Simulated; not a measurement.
Unnamed-code run on Sn (R-3m, 2 atoms in the cell): self-consistent single point.

Computed with PBE, norm-conserving files (source: dft) (plane waves; the unnamed code).

```
CELL_PARAMETERS angstrom
      0.00000     3.25423     3.25423
      3.25423     0.00000     3.25423
      3.25423     3.25423     0.00000
ATOMIC_POSITIONS crystal
  Sn 0.00443 0.00443 0.00443
  Sn 0.25000 0.25000 0.25000
```

Reference input (self-consistent single point, DFT, PBE, plane waves, default PAW files): basis.ecutwfc = 420 eV; kpoints.mp_grid.grid = 7 7 7; hamiltonian.xc = pbe; hamiltonian.pseudopotentials = {kind: paw} (the program's default PAW files); scf.occupations.method = fermi_dirac; scf.occupations.width = 0.02 eV. This run's input differs from it in these lines:

Unnamed-code input:
```diff
@@ -10,3 +10,3 @@
 basis:
-  ecutwfc: 420.0
+  ecutwfc: 835.0
 kpoints:
@@ -15,3 +15,3 @@
   xc: pbe
-  pseudopotentials: { kind: paw }
+  pseudopotentials: { kind: nc, source: dft }
 scf:
```

Log, with long lists cut:

```
SCF iter   1: F=—  HF=-4415.849417 eV  |F-HF|=—  |Δ(HF+E_count)|=         —  Δρ=2.24e-2  dr2=3.47e-1  ethr=3.10e-3  ⟨swp⟩=9.5  Hψ=5722  notcnv=0
all-band conjugate gradients solve this SCF's bands
preconditioner: auto → none
SCF iter   2: F=—  HF=-4415.806558 eV  |F-HF|=—  |Δ(HF+E_count)|=   4.29e-2  Δρ=1.06e-2  dr2=6.92e-2  ethr=1.24e-3  ⟨swp⟩=3.4  Hψ=1602  notcnv=0
SCF iter   3: F=—  HF=-4415.803565 eV  |F-HF|=—  |Δ(HF+E_count)|=   2.99e-3  Δρ=1.28e-3  dr2=3.65e-4  ethr=2.47e-4  ⟨swp⟩=4.9  Hψ=2005  notcnv=0
SCF iter   4: F=—  HF=-4415.803512 eV  |F-HF|=—  |Δ(HF+E_count)|=   5.26e-5  Δρ=2.80e-4  dr2=5.20e-5  ethr=1.30e-6  ⟨swp⟩=4.1  Hψ=2116  notcnv=0
SCF iter   5: F=—  HF=-4415.803547 eV  |F-HF|=—  |Δ(HF+E_count)|=   3.49e-5  Δρ=3.16e-5  dr2=7.36e-7  ethr=1.86e-7  ⟨swp⟩=3.3  Hψ=1675  notcnv=0
SCF iter   6: F=-4415.803547 eV  HF=-4415.803547 eV  |F-HF|=1.49e-8  |Δ(HF+E_count)|=   3.01e-7  Δρ=5.86e-6  dr2=3.63e-8  ethr=3.57e-10  ⟨swp⟩=13.0  Hψ=5790  notcnv=0
SCF 1 converged in 6 iterations: F = -4415.803547 eV  dr2 = 3.63e-8
Free energy (F): -4415.803547 eV
Internal energy: -4415.803145 eV  (E = F + TS)
E sigma→0 (E₀):  -4415.803346 eV
Entropy (-TS):   -0.000402 eV (-0.201 meV/atom)
Fermi energy:    7.813964 eV
--- Forces (eV/Å), atoms counted from 1 ---
  atom   1  Sn    -0.24540646    -0.24540646    -0.24540646
  atom   2  Sn     0.24540646     0.24540646     0.24540646
--- Stress (GPa, compression-positive) ---
        2.858270       0.668269       0.668269
        0.668269       2.858270       0.668269
        0.668269       0.668269       2.858270
  P = ⅓ Tr σ = 2.8583 GPa (28.583 kbar)
  The stress holds the Pulay correction. Without it, at fixed plane waves, as pw.x and ABINIT print it: P = 0.8334 GPa
```

The run converged in 6 iterations. Against the reference run the pressure hardly changes (2.85 to 2.86 GPa) and the largest force moves little (0.424 to 0.425 eV/Å).

The starting cell has typed, rounded lattice constants, without a prior relaxation at this level. Its lattice was rescaled by up to half a per cent. One atom was moved a little off its site on purpose. The unnamed code's pressure includes its estimate of the finite-basis (Pulay) stress. Without the estimate this run gives 0.83 GPa. The cutoff lies below the one recommended for these files.
